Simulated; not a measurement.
The reference is HgSe in the zinc blende structure (space group F-43m, No. 216; a = 6.183 Å). Axes: x, y, z lie along the cube axes.

Calculations: r2SCAN/PAW, no SOC.

Strains are applied to the cell and any free atomic positions relax; under biaxial strain the out-of-plane vector relaxes too.

One change was made to it. Results:

The energy grows by 2.1 meV/atom; the shortest interatomic distance increases by 0.008 Å to 2.686 Å.

Task: Name the change that was made.
(A) uniaxial strain ε_yy = +0.85 %
(B) biaxial strain −0.98 %, plane normal [001], relaxed out of plane
(C) isotropic strain −1.18 %
(D) strain tensor (xx, yy, zz, yz, xz, xy) = (+0.08, −2.43, −1.90, −0.57, −0.60, −0.15) %
(E) biaxial strain +1.85 %, plane normal [001], relaxed out of plane

Result: E, biaxial strain +1.85 %, plane normal [001], relaxed out of plane. For comparison, the energy relative to the base in the other runs: biaxial strain −0.98 %, plane normal [001], relaxed out of plane gives +0.6 meV/atom; isotropic strain −1.18 % gives +6.1 meV/atom; strain tensor (xx, yy, zz, yz, xz, xy) = (+0.08, −2.43, −1.90, −0.57, −0.60, −0.15) % gives +9.8 meV/atom; uniaxial strain ε_yy = +0.85 % gives +0.4 meV/atom.

The mesh was chosen for an insulator and is coarse for the gapless case. No phonon test of stability was made. All final runs are without spin polarisation.
